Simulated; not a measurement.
**A computed series for Cs2GeF6: point defects**

The parent structure is an 18-atom supercell of Cs2GeF6 (space group Fm-3m, No. 225) at its relaxed geometry.

```
CELL_PARAMETERS angstrom
     -4.47794     4.47794     0.00000
      0.00000     0.00000     8.95587
      4.47794     4.47794     0.00000
ATOMIC_POSITIONS crystal
  Cs 0.00000 0.75000 0.50000
  Cs 0.50000 0.25000 0.00000
  Cs 0.00000 0.25000 0.50000
  Cs 0.50000 0.75000 0.00000
  Ge 0.00000 0.00000 0.00000
  Ge 0.50000 0.50000 0.50000
  F  0.00000 0.79693 0.00000
  F  0.50000 0.29693 0.50000
  F  0.00000 0.20307 0.00000
  F  0.50000 0.70307 0.50000
  F  0.70307 0.50000 0.29693
  F  0.20307 0.00000 0.79693
  F  0.29693 0.50000 0.70307
  F  0.79693 0.00000 0.20307
  F  0.29693 0.50000 0.29693
  F  0.79693 0.00000 0.79693
  F  0.70307 0.50000 0.70307
  F  0.20307 0.00000 0.20307
```

One neutral defect a cell, atoms relaxed at fixed cell.

Calculations: PBEsol, PAW, 420 eV (spin-orbit coupling left out).

```csv
case,gap of the supercell,total moment of the cell,pressure
perfect supercell,6.33 eV,–,0.0 GPa
"Cs vacancy, symmetric start",zero,1.0 μB,0.4 GPa
"F on a Cs site (antisite), symmetric start",zero,2.0 μB,0.3 GPa
F vacancy,0.59 eV,1.0 μB,-0.1 GPa
F interstitial (started 2.66 Å from the nearest host atom),1.39 eV,1.0 μB,1.0 GPa
"Ge vacancy, symmetric start",zero,4.0 μB,-0.7 GPa
```

The magnetic state is the one reached from the starting moments; the real material's order can differ, and small cells can't hold many antiferromagnetic ones. The cell is small, so the values are those of an ordered compound at a high defect concentration; dilute-limit values will differ. The mesh was chosen for an insulator and is coarse for the gapless case. Defects with a symmetric start kept the site's symmetry and may sit on a saddle; the others started slightly shaken. A gap here joins edges of opposite spin (a spin-flip gap). Gaps under 0.05 eV, about the width of the smearing, are given as zero.
